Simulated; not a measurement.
Step 1 of the relaxation of Ga on the W site in monolayer 1H WS2, charge 0: positions (Å) and forces (eV/Å). All values below come from PBE, PAW (plane waves to 420 eV). 3×3×1 Γ-centred k-points, spin-polarised from a moment of 1 μB. The relaxation began from host sites, with small random moves.

```
48
Lattice="12.7496 0.0000 0.0000 -6.3748 11.0415 0.0000 0.0000 0.0000 20.0000" Properties=species:S:1:pos:R:3:forces:R:3 pbc="T T T"
Ga    -0.0508     1.8193     9.9759    0.7995    0.0517    0.5360
S      1.5926     0.9240    11.6310    0.5778   -0.1486   -0.5577
S      1.6451     0.8976     8.4075    0.3701    0.2069    0.3434
W     -1.6469     4.6174    10.0222    0.8309    0.2370   -0.3993
S      0.0557     3.6749    11.5496   -0.8441    0.3635    0.2612
S     -0.0509     3.6487     8.4302    0.0995    0.6922   -0.1234
W     -3.1799     7.3580     9.9960   -0.1059    0.1584    0.0392
S     -1.6020     6.4376    11.5703    0.1712    0.2386    0.1185
S     -1.5895     6.4461     8.4228   -0.0454   -0.0810    0.0777
W     -4.7325    10.1558    10.0069   -0.2976   -1.0946    0.1192
S     -3.1803     9.1961    11.5690    0.1262    0.0524    0.0450
S     -3.1809     9.1966     8.4329    0.0528    0.0823   -0.0616
W      3.2168     1.8678    10.0444    0.0451   -0.8340   -0.9191
S      4.7796     0.9281    11.5673    0.2970   -0.1372    0.2489
S      4.7768     0.9279     8.4273    0.0579    0.0839    0.1765
W      1.5508     4.5709     9.9704    1.0021    1.5640    0.2467
S      3.1923     3.6812    11.5637   -0.2271    0.3325    0.2096
S      3.1855     3.6890     8.4266   -0.0056   -0.2375    0.1219
W      0.0053     7.3617     9.9928   -0.1885    0.0532    0.2185
S      1.6008     6.4462    11.5701   -0.1678   -0.3046   -0.2117
S      1.5877     6.4347     8.4263    0.0238   -0.0109   -0.0096
W     -1.5914    10.1286     9.9951    0.0869   -0.0942    0.1190
S      0.0025     9.2063    11.5782    0.0188   -0.0227   -0.2027
S     -0.0018     9.2080     8.4232    0.0710   -0.0061    0.0469
W      6.3837     1.8393    10.0002   -0.1711    0.0762    0.0050
S      7.9613     0.9149    11.5696    0.2821    0.1127   -0.2316
S      7.9743     0.9261     8.4323   -0.2036   -0.2199   -0.3771
W      4.7871     4.6048    10.0052   -0.2416   -0.0695   -0.1001
S      6.3836     3.6823    11.5709    0.0181   -0.0284    0.0199
S      6.3690     3.6817     8.4356    0.0627   -0.0248   -0.1514
W      3.1865     7.3560    10.0074    0.1239    0.0326   -0.1811
S      4.7799     6.4340    11.5768    0.0259    0.1076    0.0117
S      4.7769     6.4329     8.4295    0.0394    0.1194    0.0264
W      1.6019    10.1241     9.9975   -0.2032   -0.1263    0.1466
S      3.1963     9.2001    11.5716    0.0871    0.1725   -0.2609
S      3.1805     9.1957     8.4270    0.0995    0.0320   -0.0442
W      9.5736     1.8351     9.9413   -1.5043    0.4365    1.7721
S     11.1106     0.9575    11.5833   -0.1064   -0.5461   -0.1136
S     11.1732     0.9529     8.4760   -0.3084   -0.5059   -1.5219
W      7.9720     4.6010     9.9917    0.0219   -0.0833    0.1294
S      9.5579     3.6875    11.5749   -0.1411   -0.3632   -0.1234
S      9.5632     3.6727     8.4244   -0.0526    0.3030   -0.2879
W      6.3788     7.3537    10.0035   -0.1528    0.2141   -0.0627
S      7.9752     6.4398    11.5652   -0.0282    0.0180    0.0780
S      7.9715     6.4491     8.4309   -0.0168   -0.0402   -0.1323
W      4.7789    10.1697     9.9646   -0.7731   -1.4340    1.2108
S      6.3785     9.1972    11.5640    0.0347    0.4349   -0.3154
S      6.3723     9.2047     8.4368    0.3593    0.2372    0.0603
```

The cell's energy here lies 0.71 eV above the relaxed end, reached after 6 steps.
